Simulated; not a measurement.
Functionals compared on a constructed model of the (111)B surface of 3C silicon carbide, C-terminated, full Sb adlayer on top sites (bottom of the slab: 1 H on 1 bottom site), in the program (plane waves, PAW). The structure was relaxed with PBE; the other rows are single points on it. Cutoff 420 eV (500 eV for r2SCAN).

Set-up: 10 atoms, 11.9 Å thick at the start with caps and adatoms (thin: gaps and levels are the slab's own); mesh 10x10x1; 0.025 eV smearing; dipole correction on; 2 atoms held, the rest relaxed; start symmetry kept, larger cells not searched; no spin (no spin-polarised run to compare, though such a face may carry moments), no spin-orbit, no U. The slab shows no gap on its mesh. It is one candidate, not shown to be the stable structure of the face. These notes are the PBE run's.

```json
[
 {"functional": "PBE", "work function of the top face (eV)": "3.14", "rough cost of the single point": "–"},
 {"functional": "r2SCAN", "work function of the top face (eV)": "3.22", "rough cost of the single point": "about 27 core-seconds (a rough figure)"}
]
```

The program is a code for electronic structure.
